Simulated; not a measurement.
## 1T (CdI2-type) MgCl₂

The numbers are results of PBE0 (plane waves, PAW), not measurements.

Settings: plane-wave cutoff 460 eV, 9×9×4 k mesh (along the axes of the cell as run), Fermi–Dirac smearing 0.01 eV, scalar-relativistic PAW data made under PBE.

Cell (measured lattice):

```xyz
3
Lattice="3.6410 0.0000 0.0000 -1.8205 3.1532 0.0000 0.0000 0.0000 5.9270" Properties=species:S:1:pos:R:3 pbc="T T T"
Cl     0.0000     2.1021     1.3632
Cl     1.8205     1.0511     4.5638
Mg     0.0000     0.0000     0.0000
```

| Item | Value |
|---|---|
| band gap | 7.67 eV (direct) |

Note: cell and atoms aren't relaxed at this level (largest force component 0.07 eV/Å, pressure 0.4 GPa).

The computed numbers hold no vibrational or temperature effects.
